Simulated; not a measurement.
Defect: interstitial Ag in beta Ga2O3, charge state +1. The step: several atoms move together, Ag the farthest; the atom moves 1.56 Å along (0.00, 0.51, 0.00) of the unit cell; the moving atom starts with neighbours 2 Ga at 2.55; 2 O at 2.02 Å and ends with 2 Ga at 2.55; 2 O at 2.02 Å. DFT values are from the program (plane-wave PAW, 420 eV unless said) in a cell of 120 host sites, spin-restricted, static, with no finite-size correction. The charge state is imposed; whether it is stable for some Fermi level was not computed. Sites that were not tried may lie lower. For the PBE band: the saddle point's order was not checked, and it lies on a symmetry element of the cell, where a band can be held.

```json
[
 {"Level": "PBE, the Γ point alone, band relaxed", "Forward barrier (eV)": "0.20", "Cost of the band or of the saddle's single point": "around 40 core-minutes (rough)"},
 {"Level": "PBE, a 2×2×2 k-point mesh shifted by half a step, same geometries", "Forward barrier (eV)": "0.15", "Cost of the band or of the saddle's single point": "about 14 core-minutes (a rough figure)"},
 {"Level": "r2SCAN at 500 eV, the Γ point alone, same geometries", "Forward barrier (eV)": "[?]", "Cost of the band or of the saddle's single point": "about 4 core-minutes (a rough figure)"}
]
```

Problem. Some entries are withheld; supply them.

Solution. 
- r2SCAN at 500 eV, the Γ point alone, same geometries, Forward barrier (eV): 0.16

The program is a quantum-chemistry and plane-wave code.
